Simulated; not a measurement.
Rock-salt ZnO (high-pressure phase), treated with LC-ωPBE (PAW).

Run with plane-wave cutoff 460 eV, 10×10×10 k mesh, Fermi–Dirac smearing 0.01 eV, scalar-relativistic PAW data made under PBE.

Properties against volume:

```
V (Å³/atom)  P (GPa)  direct gap at Γ (eV)  smallest gap on the k mesh (eV)
-----------  -------  --------------------  -------------------------------
9.068          12.60                10.161                            8.441
9.306           6.13                 9.852                            8.252
9.545           0.47                 9.560                            8.071
9.741          -3.64                 9.331                            7.927
10.022         -8.81                 9.020                            7.731
```

The fundamental gap (8.05 eV at the equilibrium volume, on the SCF mesh) lies elsewhere than Γ–Γ.

Note: the relaxation could not lower the start's symmetry, so the cell can be a saddle point above a distorted one.
